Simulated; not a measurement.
# W: Ir on a W site

Consider an 8-atom supercell of W in the bcc (W type) structure (space group Im-3m, No. 229; a = 3.154 Å) at its relaxed geometry.

Now apply this change: a neutral Ir on a W site, atoms relaxed at fixed cell, starting from a slightly rattled geometry.

Method: PBEsol, spin-orbit coupling left out, earlier PAW set. Settings: 8×8×8 k-points, 0.05 eV Fermi–Dirac smearing.

```json
[
 {"quantity": "pressure", "base": "-0.3 GPa", "changed": "-2.6 GPa", "shift": "-2.3 GPa"},
 {"quantity": "shift of the substituted atom off its lattice site, measured against the W atoms farthest from it (the whole lattice drifted slightly in the relaxation)", "base": "–", "changed": "0.28 Å", "shift": "–"}
]
```

Final structure:

```xyz
8
Lattice="-3.1545 3.1545 3.1545 3.1545 -3.1545 3.1545 3.1545 3.1545 -3.1545" Properties=species:S:1:pos:R:3 pbc="T T T"
Ir     0.0081    -0.0022    -0.2228
W      1.6303     1.6187    -1.5348
W      1.5408    -1.5355     1.6195
W      3.1630    -0.0032     0.0527
W     -1.5243     1.5297     1.6199
W      0.0082     3.1514     0.0527
W      0.0084    -0.0032     3.2046
W      1.5411     1.5294     1.6196
```

In so small a cell the defect repeats every few ångströms: this is an ordered compound, not a dilute defect. The final runs are not spin-polarised. The defect cell is not spin-polarised.
